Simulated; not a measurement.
Consider InAs in the zinc blende structure (space group F-43m, No. 216; a = 6.1863 Å). Axes: x, y, z lie along the cube axes.

Structures relaxed with PBE (plane waves to 420 eV, PAW, no SOC).

Base:

Simulated powder pattern, Cu Kα1, λ = 1.54056 Å (kinematic, ideal powder, no thermal factors, no anomalous dispersion; the 14 strongest lines at most, above 2 %, up to 2θ = 90°):

```tsv
2θ (°)	I/Imax (%)	hkl
24.91	100	(111)
28.84	4.1	(200)
41.24	75	(220)
48.78	47	(311)
59.74	12	(400)
65.74	19	(331)
75.18	24	(422)
80.63	14	(511)
89.55	8.0	(440)
```

Modification: biaxial strain +2.08 %, plane normal [111], relaxed out of plane (Cartesian); in-plane vectors clamped, the third vector and the atoms free.

Question: Where do the lines fall after the change?

Answer: 
Simulated powder pattern, Cu Kα1, λ = 1.54056 Å (kinematic, ideal powder, no thermal factors, no anomalous dispersion; the 14 strongest lines at most, above 2 %, up to 2θ = 90°):

```
2θ (°)  I/Imax (%)       hkl
------  ----------  --------
24.48          100     (111)
25.20           33  (1 -1 1)
40.36           52     (220)
41.28           48     (202)
47.78           16     (131)
48.18           34     (311)
48.98           14  (3 -1 1)
59.11           16     (400)
64.28           13     (331)
66.27          7.7  (3 -1 3)
73.39          8.5     (242)
74.02           17     (422)
75.89          7.7  (4 -2 2)
79.01          7.6     (333)
```

The indices refer to the base's conventional cell; one index is shown for lines that coincide. The space group is now R3m (No. 160).

Stability against distortions was not tested. The final runs are not spin-polarised.

The program is a first-principles code.
